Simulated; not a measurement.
## Response to strain in SrCl2

The reference is SrCl$_{2}$ in the fluorite structure (space group Fm-3m, No. 225).

```
CELL_PARAMETERS angstrom
      0.00000     3.52050     3.52050
      3.52050     0.00000     3.52050
      3.52050     3.52050     0.00000
ATOMIC_POSITIONS crystal
  Sr 0.00000 0.00000 0.00000
  Cl 0.25000 0.25000 0.25000
  Cl 0.75000 0.75000 0.75000
```

Cartesian axes are those of the cell as printed.

Strains are applied to the cell and any free atomic positions relax.

Level of theory: PBE/PAW, no SOC.

Notes on the quantities. energy relative to the base: free energy F.

```csv
uniaxial strain ε_zz (%),energy relative to the base (meV/atom)
0,0.0
0.5,0.1
1,0.6
1.5,1.3
2,2.3
2.5,?
3,5.2
```

Problem. Fit ΔE = Aε² + Bε³ (ε in %) to the rows shown and predict the withheld row.

Solution. Least squares on the printed values gives A = 0.575 and B = 0.00077 meV/atom (largest residual 0.0 meV/atom); this predicts 3.6 meV/atom, and the run gives 3.6 meV/atom, in agreement.

Whether these cells are dynamically stable was not tested.
